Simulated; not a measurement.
**Habitual settings against a tight run: Ti₂HC (R-3m, 4 atoms in the cell)**

Self-consistent single point.

```yaml
crystal:
  lattice:
    - [1.54503, 0.89202, 4.78481]
    - [-1.54503, 0.89202, 4.78481]
    - [0.00000, -1.78405, 4.78481]
  atoms:
    - { symbol: Ti, position: [0.75606, 0.75606, 0.75606] }
    - { symbol: Ti, position: [0.24394, 0.24394, 0.24394] }
    - { symbol: H, position: [0.00000, 0.00000, 0.00000] }
    - { symbol: C, position: [0.50000, 0.50000, 0.50000] }
```

Method of the run: PBEsol, harder PAW files (source: dft) made with PBE (plane waves).

Base settings: basis.ecutwfc = 820 eV; kpoints.mp_grid.grid = 8 8 8; hamiltonian.xc = pbesol; hamiltonian.pseudopotentials = {kind: paw, source: dft}; scf.occupations.method = fermi_dirac; scf.occupations.width = 0.1 eV.

Tight run (finer mesh or higher cutoff; not a proven limit): basis.ecutwfc: 820 eV → 1150 eV; kpoints.mp_grid.grid: 8 8 8 → 11 11 11; scf.convergence.dr2_threshold: default (1e-07 eV) → 1e-09 eV. It gave Fermi level (on the code's own zero) 13.77 eV; pressure -3.57 GPa; largest force (vector length) 0.091 eV/Å.

Quick runs, as changes from the base:
- A: the base itself
- B: basis.ecutwfc: 820 eV → 490 eV; kpoints.mp_grid.grid: 8 8 8 → 1 1 1; hamiltonian.xc: pbesol → lda [LDA (PW92)]
- C: basis.ecutwfc: 820 eV → 410 eV; kpoints.mp_grid.grid: 8 8 8 → 4 4 4; scf.occupations.method: fermi_dirac → gaussian; scf.occupations.width: 0.1 eV → 0.136 eV; scf.convergence.dr2_threshold: default (1e-07 eV) → 0.001 eV
- D: kpoints.mp_grid.grid: 8 8 8 → 4 4 4; hamiltonian.xc: pbesol → lda; scf.occupations.width: 0.1 eV → 0.272 eV [LDA (PW92)]
- E: basis.ecutwfc: 820 eV → 575 eV; hamiltonian.xc: pbesol → lda; kpoints.mp_grid.shift: default → 0.5 0.5 0.5 [LDA (PW92)]
- F: basis.ecutwfc: 820 eV → 490 eV; kpoints.mp_grid.grid: 8 8 8 → 6 6 6; hamiltonian.xc: pbesol → lda; scf.occupations.width: 0.1 eV → 0.5 eV; scf.convergence.dr2_threshold: default (1e-07 eV) → 0.0001 eV [LDA (PW92)]

Energies are extrapolated to zero smearing width, which holds to low order in the width alone.

Dashes: energy of B, D, E, F, another energy zero.

† marks runs with another functional, U, potentials or spin treatment: their distance from the tight run is not a convergence error alone.

The count of work is k-points × plane waves × bands × iterations; it is no time. 

Pressures in the table are the program's without its Pulay estimate, at a fixed set of plane waves; the tight run's value above holds the estimate.

The starting cell comes from a database of computed structures (which also holds hypothetical and non-ambient phases and stackings), without a prior relaxation at this level. Its lattice was rescaled by a random factor within 2.5 % of one. Spin polarisation is off. In the base run, with a pressure of about -4 GPa the cell is away from its equilibrium volume at this level.

```tsv
run	energy less tight (meV/atom)	pressure less tight (GPa)	largest miss in a force vector (eV/Å)	count of work / tight
A	2.0	0.05	0.016	0.21
B†	–	-4.06	9.010	0.0016
C	301.5	-28.42	0.376	0.011
D†	–	-3.67	0.009	0.047
E†	–	-6.04	0.179	0.11
F†	–	-8.40	0.268	0.053
```

Among the runs at the tight run's level, the energy misses run from 2.0 to 301.5 meV/atom.

Keys are those of the program.
